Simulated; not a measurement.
Starting geometry of a relaxation of a model of amorphous Ga$_{24}$O$_{38}$Hf, as a machine-learned potential (CHGNet) left it. It is a model cell: composition and starting density were chosen by hand, and all elements were melted together.

```
CELL_PARAMETERS angstrom
      9.22438     0.00000     0.00000
      0.00000     9.22438     0.00000
      0.00000     0.00000     9.22438
ATOMIC_POSITIONS crystal
  Ga 0.20266 0.68336 0.88185
  Ga 0.57931 0.30646 0.03635
  Ga 0.68417 0.56039 0.84071
  Ga 0.40297 0.09781 0.79292
  Ga 0.46559 0.88612 0.37474
  Ga 0.65407 0.15048 0.32422
  Ga 0.26903 0.18546 0.27724
  Ga 0.96336 0.34740 0.78342
  Ga 0.17939 0.48351 0.58016
  Ga 0.49637 0.79244 0.96475
  Ga 0.61671 0.93279 0.65214
  Ga 0.93427 0.27926 0.43335
  Ga 0.89002 0.78172 0.03391
  Ga 0.17461 0.01623 0.53914
  Ga 0.82911 0.60380 0.57217
  Ga 0.67149 0.30191 0.63920
  Ga 0.93372 0.90618 0.75947
  Ga 0.69594 0.61615 0.21627
  Ga 0.22002 0.33288 0.94331
  Ga 0.37487 0.54033 0.27248
  Ga 0.86307 0.89612 0.39621
  Ga 0.44433 0.62556 0.62967
  Ga 0.06456 0.49920 0.17486
  Ga 0.18195 0.85078 0.20204
  O  0.87533 0.98686 0.94297
  O  0.70359 0.17564 0.12530
  O  0.18790 0.64308 0.25706
  O  0.50249 0.71759 0.25891
  O  0.99284 0.48277 0.49781
  O  0.99385 0.92165 0.56440
  O  0.02589 0.77317 0.88132
  O  0.23885 0.64980 0.68753
  O  0.47552 0.81329 0.56793
  O  0.48789 0.62835 0.83838
  O  0.35990 0.50152 0.48001
  O  0.79400 0.69636 0.39247
  O  0.16472 0.51900 0.98829
  O  0.30153 0.80362 0.02156
  O  0.39743 0.23692 0.94438
  O  0.54731 0.14132 0.65231
  O  0.25628 0.90074 0.38813
  O  0.87119 0.23494 0.64760
  O  0.97881 0.32471 0.23119
  O  0.96803 0.87315 0.20204
  O  0.71055 0.30933 0.43255
  O  0.02464 0.25649 0.95436
  O  0.45368 0.09346 0.30426
  O  0.76866 0.79917 0.69050
  O  0.27918 0.36807 0.19318
  O  0.23240 0.02561 0.72826
  O  0.63899 0.51992 0.62352
  O  0.68491 0.71992 0.01355
  O  0.16165 0.06503 0.15023
  O  0.66442 0.96463 0.43172
  O  0.88511 0.59182 0.12493
  O  0.66870 0.35702 0.86349
  O  0.16552 0.35414 0.73485
  O  0.15444 0.19777 0.44958
  O  0.88382 0.09484 0.33477
  O  0.56239 0.46234 0.17237
  O  0.88053 0.53705 0.77094
  O  0.53383 0.95092 0.85013
  Hf 0.94372 0.12193 0.11545
```

Method: PBE, scalar-relativistic without spin-orbit coupling (plane waves to 420 eV, PAW). Sampling: the zone centre alone; Fermi-Dirac width 0.02 eV; no spin polarisation. The cell may change its volume and shape.

Cut-offs for bonds: Ga-Ga 2.68 Å, Ga-O 2.32 Å, Ga-Hf 3.01 Å, O-O 1.58 Å, O-Hf 2.65 Å, Hf-Hf 3.34 Å. Two cations that share two anions don't count as bonded, nor two that share one unless they lie closer than Ga-Ga 2.61 Å, Ga-Hf 2.93 Å, Hf-Hf 3.25 Å.

### Question
What does the relaxation do?

### Answer
The energy falls by 7 meV/atom in 13 steps, and the largest force component goes from 0.27 to 0.018 eV/Å. The calculation finished and met its thresholds. The volume changes by -2.2 %, to 767.5 Å³ (the energy change holds a step of up to some meV/atom where a fresh plane-wave basis is taken at the new cell). Stress components of up to 0.0 GPa stay. Mean coordination at one set of cut-offs (metal atoms count anions alone where O, N, F or Cl are present): Ga 4.58 to 4.62, O 3.08 to 3.11, Hf 7.00 to 7.00.

### Question
How do the atoms move (Å, apart from the cell's own change and a common shift)?

### Answer

| atom | dx | dy | dz |
|---|---|---|---|
| Ga19 | 0.00 | -0.01 | 0.14 |
| Ga9 | 0.06 | -0.13 | -0.02 |
| O58 | 0.03 | 0.11 | 0.05 |
| Ga13 | -0.06 | -0.03 | -0.10 |
| O35 | 0.05 | -0.08 | -0.06 |
| O57 | 0.09 | -0.02 | 0.05 |
| Ga23 | -0.08 | 0.05 | 0.05 |
| O44 | -0.04 | -0.01 | -0.08 |
| Ga10 | -0.03 | 0.07 | -0.05 |
| Ga1 | 0.04 | -0.08 | -0.02 |
| O37 | -0.08 | 0.02 | 0.03 |
| Ga17 | 0.08 | 0.03 | -0.01 |
| O55 | -0.06 | -0.01 | -0.05 |
| O34 | -0.08 | 0.01 | -0.01 |
| O25 | -0.04 | 0.04 | -0.06 |
| O49 | -0.04 | -0.05 | -0.04 |
| O41 | 0.01 | 0.06 | -0.04 |
| Ga14 | -0.02 | 0.07 | -0.01 |
| Ga8 | 0.07 | 0.02 | 0.02 |
| Ga2 | 0.00 | -0.07 | -0.01 |
| O48 | 0.07 | 0.02 | 0.00 |
| Ga3 | -0.04 | -0.02 | 0.05 |
| O26 | -0.01 | -0.06 | 0.03 |
| Ga15 | 0.00 | 0.03 | 0.06 |
| O61 | -0.02 | 0.01 | 0.06 |
| O29 | 0.01 | -0.02 | 0.06 |
| O52 | -0.05 | 0.04 | -0.01 |
| Ga21 | 0.05 | -0.03 | -0.03 |
| O32 | 0.00 | -0.04 | -0.05 |
| O43 | -0.04 | 0.03 | 0.03 |
| Ga22 | -0.01 | 0.02 | -0.05 |
| O60 | -0.03 | 0.00 | -0.05 |
| O31 | 0.01 | -0.03 | -0.05 |
| O36 | 0.04 | -0.03 | 0.02 |
| O33 | -0.01 | 0.04 | 0.03 |
| O59 | 0.04 | 0.00 | 0.02 |
| O30 | 0.01 | 0.04 | -0.03 |
| Ga6 | 0.01 | -0.01 | 0.04 |
| O51 | 0.01 | 0.02 | 0.04 |
| O42 | 0.05 | 0.00 | 0.00 |
| Ga5 | 0.02 | 0.03 | 0.03 |
| O62 | 0.02 | 0.04 | 0.00 |
| O39 | 0.02 | -0.03 | 0.02 |
| Ga20 | -0.01 | -0.03 | -0.03 |
| O28 | 0.00 | 0.00 | 0.04 |
| Ga11 | 0.04 | 0.00 | -0.01 |
| Ga24 | -0.02 | 0.00 | -0.03 |
| O45 | -0.02 | 0.03 | 0.02 |
| Ga4 | -0.03 | 0.01 | -0.03 |
| Hf63 | -0.02 | 0.01 | -0.03 |
| Ga18 | -0.03 | 0.01 | 0.02 |
| O54 | 0.03 | -0.01 | -0.01 |
| O40 | 0.00 | -0.02 | -0.03 |
| Ga12 | 0.01 | 0.02 | 0.02 |
| O27 | -0.01 | 0.01 | 0.02 |
| Ga16 | 0.02 | -0.01 | 0.02 |
| O50 | -0.03 | -0.01 | -0.01 |
| Ga7 | -0.01 | -0.03 | 0.00 |
| O53 | 0.00 | -0.02 | -0.01 |
| O38 | -0.03 | 0.00 | 0.00 |
| O46 | 0.02 | 0.00 | 0.02 |
| O56 | 0.01 | -0.02 | 0.01 |
| O47 | 0.01 | -0.01 | 0.01 |
